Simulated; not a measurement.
# ZrSe2: response to strain

Start from ZrSe₂ in the CdI2 type structure (space group P-3m1, No. 164; layered, stacked along the Cartesian z axis; relaxed with 0.1 eV smearing).

```
CELL_PARAMETERS angstrom
      3.65982     0.00000     0.00000
     -1.82991     3.16950     0.00000
      0.00000     0.00000     5.84124
ATOMIC_POSITIONS crystal
  Zr 0.00000 0.00000 0.00000
  Se 0.33333 0.66667 0.27535
  Se 0.66667 0.33333 0.72465
```

Strains are applied to the cell and any free atomic positions relax.

Calculations: PBEsol-D3(BJ) (plane waves to 420 eV, PAW, scalar-relativistic without spin-orbit coupling).

Notes on the quantities. pressure: mean of the normal stresses, compression positive; energy relative to the base: free energy F.

```csv
variant,pressure,volume per atom,energy relative to the base
base,0.0 GPa,22.59 Å³,0 meV/atom
isotropic strain −2.50 %,4.4 GPa,20.93 Å³,+21 meV/atom
isotropic strain −1.50 %,2.4 GPa,21.58 Å³,+7.2 meV/atom
isotropic strain −1.00 %,1.5 GPa,21.91 Å³,+3.1 meV/atom
isotropic strain −0.50 %,0.7 GPa,22.25 Å³,+0.8 meV/atom
isotropic strain +0.50 %,-0.7 GPa,22.93 Å³,+0.7 meV/atom
isotropic strain +1.00 %,-1.3 GPa,23.27 Å³,+2.9 meV/atom
isotropic strain +1.50 %,-1.9 GPa,23.62 Å³,+6.3 meV/atom
isotropic strain +2.00 %,-2.4 GPa,23.97 Å³,+11 meV/atom
isotropic strain +2.50 %,-2.9 GPa,24.32 Å³,+17 meV/atom
```

Stability against distortions was not tested. The final runs are not spin-polarised.

The program is a quantum-chemistry and plane-wave code.
